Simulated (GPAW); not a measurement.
# Short convergence ladders for zinc-blende GaN (R3m with one atom displaced, 2 atoms in the cell)

```yaml
crystal:
  lattice:
    - [0.00000, 2.24870, 2.24870]
    - [2.24870, 0.00000, 2.24870]
    - [2.24870, 2.24870, 0.00000]
  atoms:
    - { symbol: Ga, position: [0.00642, 0.00642, 0.00642] }
    - { symbol: N, position: [0.25000, 0.25000, 0.25000] }
```

Base method: PBE, LCAO dzp, GPAW PAW datasets PBE (gpaw-data 1.0.1) run with GPAW 25.7.0.

Base settings: mode = lcao; h = 0.18 Å; basis = dzp; xc = PBE; kpts = 4 4 4; mesh shift (steps) = 0 0 0; occupations.name = fermi-dirac; occupations.width = 0.02 eV; symmetry.symmorphic = false; symmetry.tolerance = 0.0005.

Core times come from one kind of shared machine, to one figure; runs under 30 s give none.

**The real-space grid spacing h**

The second cell is the first with its lattice scaled by 0.98.

The mesh stays at the base's, so the ladder's end is converged at best in this setting alone.

Only quantities that move along the ladder and can be compared are tabulated; the gap is left out on so coarse a mesh.

| h | free energy less the last step's (meV/atom) | energy of the compressed cell less the first (meV/atom) | largest difference of a force vector from the last step's (eV/Å) | core time / last (rough) |
|---|---|---|---|---|
| 0.19 Å | 539.17 | 82.56 | 0.015 | 0.1 |
| 0.147 Å | 117.04 | 116.07 | 0.003 | 0.2 |
| 0.127 Å | 26.25 | 122.84 | 0.002 | 0.3 |
| 0.116 Å | 0.00 | 149.09 | 0.000 | 1 |

Coarsest h that holds the free energy within 5 meV/atom: not settled: the last two steps still differ by 26 meV/atom, over half the tolerance, so the ladder does not show it.

Coarsest h that holds the energy of the compressed cell less the first within 2 meV/atom: not settled. The number of grid points is rounded, and from 0.127 Å to 0.116 Å only the first cell got a finer grid; the compressed cell kept its own. The last value, 149.09 meV/atom, thus compares unlike grids, and its jump of 26 meV/atom is an artefact, not a change in the cost of compression.

Coarsest h that holds the forces within 0.01 eV/Å of the last step, with all finer ones: 0.147 Å, at about 0.2 of the last step's time; the step before is off by 0.015 eV/Å.

**The setting basis**

Moved along: basis.

The second cell is the first with its lattice scaled by 0.98.

The mesh stays at the base's, so the ladder's end is converged at best in this setting alone.

The sets are ordered by size and need not be nested.

Only quantities that move along the ladder and can be compared are tabulated; the gap is left out on so coarse a mesh.

```tsv
basis (functions)	free energy less the last step's (meV/atom)	energy of the compressed cell less the first (meV/atom)	largest difference of a force vector from the last step's (eV/Å)	core time / last (rough)
sz(dzp) (8)	148.61	135.19	0.133	–
dz(dzp) (16)	44.59	123.39	0.032	0.5
szp(dzp) (18)	89.08	123.41	0.046	1
dzp (26)	0.00	116.07	0.000	1
```

Coarsest basis (functions) that holds the forces within 0.02 eV/Å: not settled: the last two steps still differ by 0.046 eV/Å, over half the tolerance, so the ladder does not show it.

Coarsest basis (functions) that holds the energy of the compressed cell less the first within 2 meV/atom: not settled: the last two steps still differ by 7.3 meV/atom, over half the tolerance, so the ladder does not show it.

Coarsest basis (functions) that holds the free energy within 5 meV/atom: not settled: the last two steps still differ by 89 meV/atom, over half the tolerance, so the ladder does not show it.

On the base run: the starting cell has typed, rounded lattice constants, without a prior relaxation at this level. Its lattice was rescaled by up to half a per cent. One atom was moved a little off its site on purpose. Values carry the incompleteness of an atom-centred basis. In the base run, forces exceed 1 eV/Å.

Left out of this page: 3 runs of the series unsound by tests on forces, stress, charge or solver warnings; 9 runs of the series outside the window shown, repeating another row's setting, or not comparable.
